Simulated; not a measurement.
Band offset of CsPbCl3/CsPbBr3 (001) on CsPbBr3 by the potential line-up, from a (001) superlattice of 4 unit cells of CsPbCl3 and 4 of CsPbBr3 (both in the cubic perovskite type), in-plane lattice that of CsPbBr3 strained by +2 %; the cell holds Cs8Cl12Pb8Br12 (CsPbCl3 and CsPbBr3 held in this type, which need not be the stable form; untilted, as the cell's symmetry holds it, where a distortion can lie lower). Offsets are the edge of CsPbBr3 less that of CsPbCl3.

Methods: PBE (plane waves to 420 eV, PAW); HSE06 (plane waves to 420 eV, PAW). Geometries and values that name no level are of the first. Scalar-relativistic, without spin–orbit coupling; with elements this heavy it can move edges by tenths of an eV. Its k-point mesh 4×4×1, Fermi–Dirac width 0.01 eV. HSE06 ran on meshes of its own (3×3×4); its edges and gaps are taken over the mesh and over extra points off it, mostly where PBE has its edges.

```csv
quantity (eV),CsPbCl3,CsPbBr3
valence edge over the bulk's mean potential (HSE06),-1.342,-0.147
conduction edge over the same (HSE06),1.743,2.303
```

In the superlattice the mean electrostatic potential energy in CsPbBr3 lies -0.662 eV against that in CsPbCl3 (PBE).

Question: Work out the offsets and the type of alignment.

Answer: Valence: -0.147 − (-1.342) + (-0.662) = +0.53 eV. Conduction: 2.303 − (1.743) + (-0.662) = -0.10 eV. The junction is type I (straddling).
